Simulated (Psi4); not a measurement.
Psi4 1.11, PBE0/cc-pvdz, scf_type pk: Si(Me)2(OH)(NMe2) (CN(C)[Si](C)(C)O), 20 atoms. The geometry is a generated start, not checked to be a minimum at this level.

| Property | Result |
|---|---|
| task | energy |
| method | pbe0 |
| basis | cc-pvdz |
| scf_type | pk |
| guess | auto, which took SAD (default) |
| diis_max_vecs | 10 (default) |
| scf_initial_accelerator | adiis (default) |
| e_convergence | 1e-06 (default) |
| d_convergence | 1e-06 (default) |
| dft_radial_points | 75 (default) |
| dft_spherical_points | 302 (default) |
| basis functions | 167 |
| grid points | 422398 |

On 4 threads. Build: conda-forge: OpenMP (LLVM), MKL, Libint2. Single runs; times are not shown.

Values of memory tried: 8 GB, 4 GB, 2 GB, 1 GB, 0.5 GB, 0.3 GB.

Task: Which of these memory settings still run, and by which path?

Result: It runs down to 0.3 GB, the lowest tried, with the same result. At 8 GB: SCF: PK in core. From 2 GB down: SCF: PK on disk.

```
memory             path  peak memory
------  ---------------  -----------
8 GB    SCF: PK in core      2.4 GiB
4 GB    SCF: PK in core      2.1 GiB
2 GB    SCF: PK on disk      1.8 GiB
1 GB    SCF: PK on disk      1.1 GiB
0.5 GB  SCF: PK on disk     0.80 GiB
0.3 GB  SCF: PK on disk     0.68 GiB
```

Peak memory is the kernel's count for the largest process, libraries included and scratch files not. The peak passes the setting at 1 GB, 0.5 GB, 0.3 GB: it is no hard cap.
